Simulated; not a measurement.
## Cr2As: pressure series

The parent structure is Cr2As (space group P4/nmm, No. 129; a = 3.499 Å, c = 6.221 Å; ferrimagnetic).

Cell and atoms are relaxed at each pressure.

Computed with PBEsol (PAW; 420 eV plane waves; scalar-relativistic without spin-orbit coupling).

Notes on the quantities. enthalpy: H = E + PV relative to the base's energy.

```
variant           shortest interatomic distance  largest site moment       enthalpy
----------------  -----------------------------  -------------------  -------------
base                                    2.402 Å              1.30 μB              –
pressure −2 GPa                         2.413 Å              1.34 μB  -0.16 eV/atom
pressure −1 GPa                         2.408 Å              1.31 μB  -0.08 eV/atom
pressure 0.3 GPa                        2.401 Å              1.29 μB  +0.02 eV/atom
pressure 0.7 GPa                        2.399 Å              1.28 μB  +0.06 eV/atom
pressure 1.5 GPa                        2.395 Å              1.27 μB  +0.12 eV/atom
pressure 3 GPa                          2.388 Å              1.24 μB  +0.24 eV/atom
pressure 5 GPa                          2.379 Å              1.20 μB  +0.39 eV/atom
pressure 7.5 GPa                        2.368 Å              1.16 μB  +0.58 eV/atom
pressure 10 GPa                         2.358 Å              1.13 μB  +0.77 eV/atom
```

The magnetic state is the one reached from the starting moments; the real material's order can differ, and small cells can't hold many antiferromagnetic ones. Load acts through the strain it causes; cell and atoms are relaxed under it. No phonon test of stability was made. Competing high-pressure phases were not computed. Starting moments died away, wholly or in part, for the base; another magnetic solution may exist.
